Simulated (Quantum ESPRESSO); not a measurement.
```xyz
1
Lattice="0.0000 2.6966 2.6966 2.6966 0.0000 2.6966 2.6966 2.6966 0.0000" Properties=species:S:1:pos:R:3 pbc="T T T"
Yb     0.0000     0.0000     0.0000
```

Level of theory: PBE, SSSP 1.1.2 efficiency (PBE) pseudopotentials (plane waves; Quantum ESPRESSO 7.5).

The set-up and first iterations of a Quantum ESPRESSO log for Yb (Fm-3m, 1 atom in the cell):

```
     Message from routine setup:
     using ibrav=0 with symmetry is DISCOURAGED, use correct ibrav instead
     G-vector sticks info
     --------------------
     sticks:   dense  smooth     PW     G-vecs:    dense   smooth      PW
     Sum        1417     721    223                35749    12627    2133

     bravais-lattice index     =            0
     lattice parameter (alat)  =       7.2065  a.u.
     unit-cell volume          =     264.6429 (a.u.)^3
     number of atoms/cell      =            1
     number of atomic types    =            1
     number of electrons       =        24.00
     number of Kohn-Sham states=           16
     kinetic-energy cutoff     =      50.0000  Ry
     charge density cutoff     =     400.0000  Ry
     scf convergence threshold =      1.0E-10
     mixing beta               =       0.7000
     number of iterations used =            8  plain     mixing
     Exchange-correlation= SLA PW PBX PBC
   [... lines left out ...]

     crystal axes: (cart. coord. in units of alat)
               a(1) = (   0.000000   0.707107   0.707107 )
               a(2) = (   0.707107   0.000000   0.707107 )
               a(3) = (   0.707107   0.707107   0.000000 )

     reciprocal axes: (cart. coord. in units 2 pi/alat)
               b(1) = ( -0.707107  0.707107  0.707107 )
               b(2) = (  0.707107 -0.707107  0.707107 )
               b(3) = (  0.707107  0.707107 -0.707107 )

     ./Yb.GGA-PBE-paw-v1.0.UPF
     Pseudo is Projector augmented-wave + core cor, Zval = 24.0
     Shape of augmentation charge: BESSEL
     Using radial grid of 1117 points,  8 beta functions with:
     Q(r) pseudized with 0 coefficients

     atomic species   valence    mass     pseudopotential
     Yb               24.00   173.05400     Yb( 1.00)

     48 Sym. Ops., with inversion, found

   Cartesian axes

     site n.     atom                  positions (alat units)
         1        Yb     tau(   1) = (   0.0000000   0.0000000   0.0000000  )

     number of k points=   104  Gaussian smearing, width (Ry)=  0.0200

     Number of k-points >= 100: set verbosity='high' to print them.

     Dense  grid:    35749 G-vectors     FFT dimensions: (  45,  45,  45)

     Smooth grid:    12627 G-vectors     FFT dimensions: (  36,  36,  36)

     Initial potential from superposition of free atoms

     starting charge      23.9960, renormalised to      24.0000
     Self-consistent Calculation

     iteration #  1     ecut=    50.00 Ry     beta= 0.70

     total energy              =   -1010.69807432 Ry
     estimated scf accuracy    <       0.33183464 Ry

     iteration #  2     ecut=    50.00 Ry     beta= 0.70

     total energy              =   -1006.06612016 Ry
     estimated scf accuracy    <      48.02052388 Ry

     iteration #  3     ecut=    50.00 Ry     beta= 0.70

     total energy              =   -1011.13255290 Ry
     estimated scf accuracy    <       0.19303158 Ry
```

Q: How does the run end?

A: The run converged in 41 iterations. Its thresholds were met; that alone does not show that basis and mesh suffice. It ends on: free energy E − TS -13756.7920 eV; Fermi level (on the code's own zero) 10.20 eV; pressure -2.28 GPa. The log goes on:

```
   [... 36 blocks of this kind left out ...]

     iteration # 40     ecut=    50.00 Ry     beta= 0.70

     total energy              =   -1011.10556569 Ry
     estimated scf accuracy    <          1.0E-10 Ry

     iteration # 41     ecut=    50.00 Ry     beta= 0.70
     End of self-consistent calculation

     Number of k-points >= 100: set verbosity='high' to print the bands.

     the Fermi energy is    10.2024 ev

!    total energy              =   -1011.10556569 Ry
     estimated scf accuracy    <          2.5E-11 Ry
     smearing contrib. (-TS)   =      -0.00741524 Ry
     internal energy E=F+TS    =   -1011.09815046 Ry

     convergence has been achieved in  41 iterations

     Forces acting on atoms (cartesian axes, Ry/au):

     atom    1 type  1   force =     0.00000000    0.00000000    0.00000000

     Total force =     0.000000     Total SCF correction =     0.000000

          total   stress  (Ry/bohr**3)                   (kbar)     P=      -22.83
  -0.00015517  -0.00000000  -0.00000000          -22.83       -0.00       -0.00
  -0.00000000  -0.00015517   0.00000000           -0.00      -22.83        0.00
   0.00000000   0.00000000  -0.00015517            0.00        0.00      -22.83

   JOB DONE.
```

For comparison: a first run was changed to give this one (lattice scaled by 0.98), and from it to this one the free energy drops by 37.5 meV/atom and the pressure goes from -2.88 to -2.28 GPa.

The starting cell comes from a database of computed structures (which also holds hypothetical and non-ambient phases and stackings), without a prior relaxation at this level. Its lattice was rescaled by a random factor within 2.5 % of one. For this run, on top of that: lattice scaled by 0.98. Spin polarisation is off.

The run was DFT, PBE, plane waves, SSSP 1.1.2 efficiency (PBE) pseudopotentials. Main settings of its input:

```
key                                  value
-----------  -----------------------------
ecutwfc                              50 Ry
ecutrho                             400 Ry
occupations                       smearing
smearing                          gaussian
degauss                        0.019992 Ry
potentials   {Yb: Yb.GGA-PBE-paw-v1.0.UPF}
K_POINTS          automatic 14 14 14 0 0 0
conv_thr                          1e-10 Ry
```
